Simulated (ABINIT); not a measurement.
## A self-consistent single point of AlP (F-43m, 2 atoms in the cell) with ABINIT

Method: PBE, norm-conserving pseudopotentials (PseudoDojo nc-sr-05 PBE standard) (plane waves; ABINIT).

Input as run:

```
# AlP, PseudoDojo nc-sr-05 PBE standard
pp_dirpath "./"
pseudos "Al.upf, P.upf"
acell 7.2312826212 7.2312826212 7.2312826212
rprim
        -0.0000000000    0.7071067812    0.7071067812
         0.7071067812    0.0000000000    0.7071067812
         0.7071067812    0.7071067812   -0.0000000000
natom 2
ntypat 2
znucl 13 15
typat 1 2
xcart
         0.0000000000    0.0000000000    0.0000000000
         7.6699334672    7.6699334672    7.6699334672
ecut 22
ixc 11
occopt 1
nband 7
kptopt 1
ngkpt 6 6 6
nshiftk 1
shiftk 0 0 0
nstep 100
tolvrs 1.0e-11
diemac 4
prtwf 0
prtden 0
```

Output (repeated stretches shortened):

```
 Symmetries : space group F-4 3 m (#216); Bravais cF (face-center cubic)

 -outvars: echo values of preprocessed input variables --------
            acell      7.2312826212E+00  7.2312826212E+00  7.2312826212E+00 Bohr
           diemac      4.00000000E+00
             ecut      2.20000000E+01 Hartree
              ixc          11
         kptrlatt        6    0    0      0    6    0      0    0    6
          kptrlen      4.33876957E+01
            natom           2
            nband           7
            ngfft          32      32      32
             nkpt          16
            nstep         100
             nsym          24
           ntypat           2
            rprim     -0.0000000000E+00  7.0710678120E-01  7.0710678120E-01
                       7.0710678120E-01  0.0000000000E+00  7.0710678120E-01
                       7.0710678120E-01  7.0710678120E-01 -0.0000000000E+00
          spgroup         216
           tolvrs      1.00000000E-11
            typat      1  2
             xred      0.0000000000E+00  0.0000000000E+00  0.0000000000E+00
                       7.5000000000E-01  7.5000000000E-01  7.5000000000E-01
            znucl       13.00000   15.00000

== DATASET  1 ==================================================================

 Exchange-correlation functional for the present dataset will be:
  GGA: Perdew-Burke-Ernzerhof functional - ixc=11
 Citation for XC functional:
  J.P.Perdew, K.Burke, M.Ernzerhof, PRL 77, 3865 (1996)

 Real(R)+Recip(G) space primitive vectors, cartesian coordinates (Bohr,Bohr^-1):
 R(1)=  0.0000000  5.1132890  5.1132890  G(1)= -0.0977844  0.0977844  0.0977844
 R(2)=  5.1132890  0.0000000  5.1132890  G(2)=  0.0977844 -0.0977844  0.0977844
 R(3)=  5.1132890  5.1132890  0.0000000  G(3)=  0.0977844  0.0977844 -0.0977844
 Unit cell volume ucvol=  2.6738129E+02 bohr^3
 Angles (23,13,12)=  6.00000000E+01  6.00000000E+01  6.00000000E+01 degrees

 getcut: wavevector=  0.0000  0.0000  0.0000  ngfft=  32  32  32
         ecut(hartree)=     22.000   => boxcut(ratio)=   2.09584

12 -101130 2 -1 1876                          pspcod,pspxc,lmax,lloc,mmax
     nproj     2     2     2

12 -101130 2 -1 1298                          pspcod,pspxc,lmax,lloc,mmax
     nproj     2     2     2

   9.71240843E+01                                ecore*ucvol(ha*bohr**3)

_setup2: Arith. and geom. avg. npw (full set) are    1318.708    1318.678

--- !BeginCycle
solver: {iscf: 7, nstep: 100, nline: 4, wfoptalg: 0, }
tolerances: {tolvrs: 1.00E-11, }
...

     iter   Etot(hartree)      deltaE(h)  residm     vres2
 ETOT  1  -9.2697495321672    -9.270E+00 4.132E-02 4.228E+01
 ETOT  2  -9.2853981764714    -1.565E-02 4.176E-03 7.349E+00
 ETOT  3  -9.2873537641949    -1.956E-03 5.284E-03 1.056E-02
 ETOT  4  -9.2873576889650    -3.925E-06 1.612E-03 7.254E-04
 ETOT  5  -9.2873577709354    -8.197E-08 1.769E-03 2.398E-05
 ETOT  6  -9.2873577729153    -1.980E-09 2.422E-04 1.066E-07
 ETOT  7  -9.2873577729308    -1.549E-11 2.257E-04 1.786E-09
 ETOT  8  -9.2873577729311    -2.967E-13 1.092E-04 1.017E-10
 ETOT  9  -9.2873577729311    -8.882E-15 6.892E-05 1.117E-12

 At SCF step    9       vres2   =  1.12E-12 < tolvrs=  1.00E-11 =>converged.

 Cartesian components of stress tensor (hartree/bohr^3)
  sigma(1 1)= -1.64069575E-04  sigma(3 2)=  0.00000000E+00
  sigma(2 2)= -1.64069575E-04  sigma(3 1)=  0.00000000E+00
  sigma(3 3)= -1.64069575E-04  sigma(2 1)=  0.00000000E+00

 ----iterations are completed or convergence reached----

 reduced coordinates (array xred) for    2 atoms
       0.000000000000      0.000000000000      0.000000000000
       0.750000000000      0.750000000000      0.750000000000
 cartesian forces (eV/Angstrom) at end:
    1      0.00000000000000     0.00000000000000    -0.00000000000000
    2     -0.00000000000000    -0.00000000000000     0.00000000000000
 frms,max,avg= 1.6203694E-28 2.5386310E-28   0.000E+00  0.000E+00  0.000E+00 e/A
 length scales=  7.231282621200  7.231282621200  7.231282621200 bohr
              =  3.826629952012  3.826629952012  3.826629952012 angstroms
 Fermi (or HOMO) energy (hartree) =   0.14918   Average Vxc (hartree)=  -0.33661
 Eigenvalues (hartree) for nkpt=  16  k points:
 kpt#   1, nband=  7, wtk=  0.00463, kpt=  0.0000  0.0000  0.0000 (reduced coord)
  -0.27949    0.14918    0.14918    0.14918    0.27819    0.31793    0.31793
 prteigrs : prtvol=0 or 1, do not print more k-points.

--- !EnergyTerms
comment             : Components of total free energy in Hartree
kinetic             :  3.42819379576254E+00
hartree             :  9.05490729857693E-01
xc                  : -3.16506756142297E+00
Ewald energy        : -8.79783004574099E+00
psp_core            :  3.63241891742849E-01
local_psp           : -3.43747069901412E+00
non_local_psp       :  1.41608411588388E+00
total_energy        : -9.28735777293113E+00
total_energy_eV     : -2.52721857404384E+02
band_energy         : -1.32536330499984E-01
...

-Cartesian components of stress tensor (GPa)         [Pressure=  4.8271E+00 GPa]
- sigma(1 1)= -4.82709274E+00  sigma(3 2)=  0.00000000E+00
- sigma(2 2)= -4.82709274E+00  sigma(3 1)=  0.00000000E+00
- sigma(3 3)= -4.82709274E+00  sigma(2 1)=  0.00000000E+00

 Calculation completed.
```

The run converged in 9 iterations.

The starting cell comes from a database of computed structures (which also holds hypothetical and non-ambient phases and stackings), without a prior relaxation at this level. Its lattice was rescaled by a random factor within 2.5 % of one. With a pressure of about 5 GPa the cell is away from its equilibrium volume at this level.
